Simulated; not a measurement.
Most stable of the computed structures of the (000-1) surface of wurtzite CdS (S plane on top) against the chemical potentials. Δμ(H) counts from half an H2 molecule at 0 K; Δμ(Cd) runs from -1.33 eV (S-rich) to 0 (Cd-rich), a span set by the bulk's formation energy. Candidates: relaxed from the ideal S-terminated 1x1 [run in a 2x2 cell; spin, 1.5 μB per 2x2 cell]; 2x2 with 1 H on 4 top atoms [spin start, no net moment]; 2x2 Cd adatom at T1 [spin, 0.4 μB a cell]; 2x2 S adatom at T1 [spin, 1.9 μB a cell]; 2x2 with 2 H on 4 top atoms; 2x2 S vacancy; H on every top atom (like top atoms buckled by 0.8 Å); SH on every top atom (like top atoms buckled by 0.6 Å); Cd trimer, 2x2. Reservoirs: Cd: hcp Cd, S: ⅛ S8(g). These are constructed structures in small cells; real faces may alloy, dewet or reconstruct in larger ones, and not all known structures of the face are among them. Slabs of about 14 Å with all that they carry, Fermi-Dirac smearing of 0.025 eV. Bottom of the slabs: H caps. Relaxed from the named starts with such symmetry as they have, on meshes of like density; energies extrapolated to zero smearing; no spin-orbit coupling, no U. Spin-polarised runs, if any, are marked in brackets, and their order is one that fits the cell; the others ran without spin.

Level of theory: PBE (plane waves to 420 eV, PAW).

| Δμ(H) (eV) | Δμ(Cd) = -1.33 eV | Δμ(Cd) = -1.00 eV | Δμ(Cd) = -0.66 eV | Δμ(Cd) = -0.33 eV | Δμ(Cd) = 0.00 eV |
|---|---|---|---|---|---|
| -2.0 | 2x2 S vacancy | 2x2 S vacancy | (withheld) | 2x2 S vacancy | (withheld) |
| -1.5 | 2x2 S vacancy | 2x2 S vacancy | 2x2 S vacancy | 2x2 S vacancy | 2x2 S vacancy |
| -1.0 | 2x2 S vacancy | 2x2 S vacancy | 2x2 S vacancy | 2x2 S vacancy | 2x2 S vacancy |
| -0.5 | 2x2 with 2 H on 4 top atoms | 2x2 with 2 H on 4 top atoms | 2x2 with 2 H on 4 top atoms | 2x2 S vacancy | 2x2 S vacancy |
| 0.0 | 2x2 with 2 H on 4 top atoms | 2x2 with 2 H on 4 top atoms | 2x2 with 2 H on 4 top atoms | 2x2 with 2 H on 4 top atoms | (withheld) |

Question: Some entries are withheld; supply them.

Answer: 
- -2.0, Δμ(Cd) = -0.66 eV: 2x2 S vacancy
- -2.0, Δμ(Cd) = 0.00 eV: 2x2 S vacancy
- 0.0, Δμ(Cd) = 0.00 eV: 2x2 with 2 H on 4 top atoms
